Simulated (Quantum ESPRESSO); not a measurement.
Quantum ESPRESSO 7.5, DFT, PBE, plane waves, PseudoDojo 0.5 standard norm-conserving PBE (local tails restored to the Coulomb form): Al(100) slab of 5 layers, 2x2 (Al20), unrelaxed, 20 atoms. Basis and mesh were picked for this test and aren't claimed converged.

```yaml
cell: 5.73, 5.73, 20.10 Å; 90, 90, 90°
task: scf
k mesh: 3×3×1
ecutwfc: 40 Ry
ecutrho: 160 Ry
occupations: smearing
smearing: mv
degauss: 0.02 Ry
conv_thr: 2e-08 Ry
tprnfor: true
tstress: false
k-point pools (-nk): 1
diagonalization: david (default)
k-points computed: 3
bands: 36
electrons: 60
G-vectors of the density: 152017
FFT grid: 45×45×160
symmetry_operations: 16
```

Settings of this run: mixing_mode = TF, mixing_beta = 0.2, mixing_ndim = 8; 8 ranks.

```
SCF iteration  band solver's avg # of iterations (first pass)  estimated scf accuracy (Ry)
-------------  ----------------------------------------------  ---------------------------
1                                                         3.7                   1.11269248
2                                                         2.0                   1.11358829
3                                                         1.0                   1.11984087
4                                                         2.3                   5.71433919
5                                                         4.0                   0.24461646
6                                                         2.7                   0.20015098
7                                                         1.0                   0.28023192
8                                                         1.0                   0.31815686
9                                                         1.0                   0.30405536
10                                                        1.0                   0.17933786
11                                                        4.3                   0.94984944
12                                                        3.3                   0.27383571
13                                                        1.7                   0.20795492
14                                                        1.0                   0.11047013
…                                                           …                            …
21                                                        3.0                   0.00190084
22                                                        4.7                   0.00270136
23                                                        3.3                   0.00019293
24                                                        3.3                   0.00004680
25                                                        3.3                   0.00003848
26                                                        2.0                   0.00002652
27                                                        2.0                   0.00000288
28                                                        4.7                   0.00000108
…                                                           …                            …
34                                                        2.7                   0.00000011
35                                                        3.7                   0.00000021
36                                                        2.0                   0.00000022
37                                                        2.0                   0.00000006
38                                                        4.7                   0.00000031
39                                                        4.7                   0.00000018
40                                                        2.0                   0.00000002
41                                                        4.0                      3.2E-10
```

It converged after 41 SCF iterations.

Which change of one setting makes this cycle converge in far fewer steps?

This is not unique; one that fits is mixing_mode = plain (16 SCF iterations), all else kept. The other changes of this size gave: mixing_beta = 1 (23); mixing_mode = local-TF (24); mixing_beta = 0.4 (26); mixing_beta = 0.7 (33); mixing_beta = 0.1 (46). The first change moves the result by: energy under 0.001 meV/atom, forces (largest component) 0.13 meV/Å. Counts are of single runs.
